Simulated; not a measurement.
```xyz
2
Lattice="0.0000 2.9392 2.9392 2.9392 0.0000 2.9392 2.9392 2.9392 0.0000" Properties=species:S:1:pos:R:3 pbc="T T T"
P      1.4696     1.4696     1.4696
In     0.0000     0.0000     0.0000
```

Dynamical quadrupoles are not included, which affects long acoustic waves in this non-centrosymmetric crystal.

Problem. Estimate the lattice thermal conductivity at 300 K from a three-phonon Boltzmann calculation with natural isotopes, PBEsol (third-order constants from a 54-atom supercell out to 5.4 Å, harmonic mesh 6×6×6, k mesh 6×6×6, scattering mesh 15×15×15).

Solution. κ = 91 W/(m K). Four-phonon, boundary and defect scattering are left out; adding them would lower the computed value.

The program is a quantum-chemistry and plane-wave code.
